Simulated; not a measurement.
Input:

```yaml
crystal:
  lattice:
    - [0.00000, 2.75322, 2.71578]
    - [2.75322, 0.00000, 2.71578]
    - [2.75322, 2.75322, 0.00000]
  atoms:
    - { symbol: P, position: [0.75000, 0.75000, 0.75000] }
    - { symbol: Ga, position: [0.00000, 0.00000, 0.00000] }
```

No spin polarisation.

All numbers come from PBE (PAW, no spin-orbit coupling), earlier PAW set. Γ-centred 10×10×10 mesh, Fermi–Dirac width 0.05 eV.

### Question
Predict the gap character, hole mass and stress.

### Answer
Gap character: indirect, Γ → Γ–M (87 % along)
Hole mass: 0.10 mₑ along z, 0.38 mₑ across (at Γ)
Stress (xx, yy, zz, yz, xz, xy; compression positive): (0.76, 0.76, 1.74, 0.00, 0.00, 0.00) GPa

The cells carry an imposed strain or load. Masses are band curvatures over ±0.01 Å⁻¹ around the edge. No phonon test of stability was made. The cell was made from GaP in the zinc blende structure (space group F-43m, No. 216) by this change: uniaxial strain ε_zz = −1.36 %.
